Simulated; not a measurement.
Start of a relaxation of Pt-slab on WC-type WC(0001), W-ended-slab (a run towards one local minimum of the spacing) (with W of the lower layer towards Pt of the upper; layers strained to one cell):

```xyz
11
Lattice="2.8673 0.0000 0.0000 -1.4336 2.4831 0.0000 0.0000 0.0000 35.5770" Properties=species:S:1:pos:R:3 pbc="T T T"
W      0.0000     1.6554     9.0000
C      1.4336     0.8277    10.4200
W      0.0000     1.6554    11.8400
C      1.4336     0.8277    13.2600
W      0.0000     1.6554    14.6800
C      1.4336     0.8277    16.1000
W      0.0000     1.6554    17.5200
Pt     0.0000     0.0000    19.7700
Pt     0.0000     1.6554    22.0390
Pt     1.4336     0.8277    24.3080
Pt     0.0000     0.0000    26.5770
```

These are PBE+D3(BJ) (plane waves to 420 eV, PAW) values and carry that method's errors. Spin–orbit coupling is left out. Its k-point mesh 18×18×1, Fermi–Dirac width 0.05 eV. A dipole correction is on.

Held fixed: the whole cell; x and y of atoms 10, 11 are held; free forces relaxed under 0.012 eV/Å.

Problem. What does it relax into, and how much energy is released?

Solution. The energy falls by 0.064 eV, and the end has space group P3m1, which the start had and the run cannot lower; the largest move of an atom within the cell is 0.134 Å (Pt11).

```xyz
11
Lattice="2.8673 0.0000 0.0000 -1.4336 2.4831 0.0000 0.0000 0.0000 35.5770" Properties=species:S:1:pos:R:3 pbc="T T T"
W      0.0000     1.6554     9.0612
C      1.4336     0.8277    10.4295
W      0.0000     1.6554    11.8736
C      1.4336     0.8277    13.2944
W      0.0000     1.6554    14.7248
C      1.4336     0.8277    16.1429
W      0.0000     1.6554    17.5525
Pt     0.0000     0.0000    19.7522
Pt     0.0000     1.6554    22.0268
Pt     1.4336     0.8277    24.2129
Pt     0.0000     0.0000    26.4432
```
